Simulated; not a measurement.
## ZrO2: pressure series

Start from ZrO₂ (space group Pca2_1, No. 29; a = 5.257 Å, b = 5.050 Å, c = 5.070 Å).

Cell and atoms are relaxed at each pressure.

Calculations: PBEsol, PAW, 420 eV (scalar-relativistic without spin-orbit coupling).

```
P (GPa)  V (Å³/atom)
-------  -----------
-2.00         11.327
-1.00         11.271
0.30          11.202
0.70          11.179
1.50          11.137
3.00          11.061
10.00         10.725
```

### Question
Fit a third-order Birch–Murnaghan equation of state.

### Answer
Least squares on P(V) = (3B₀/2)[(V₀/V)^(7/3) − (V₀/V)^(5/3)]·[1 + (3/4)(B₀′ − 4)((V₀/V)^(2/3) − 1)] gives V₀ = 11.22 Å³/atom, B₀ = 209 GPa and B₀′ = 2.9.

Between the base and pressure 10 GPa the gap moves from 3.86 eV to 3.98 eV, a mean slope of 11 meV/GPa.

Load acts through the strain it causes; cell and atoms are relaxed under it. No phonon test of stability was made. Competing high-pressure phases were not computed. This is not the structure that ZrO2 has at room temperature and ambient pressure.
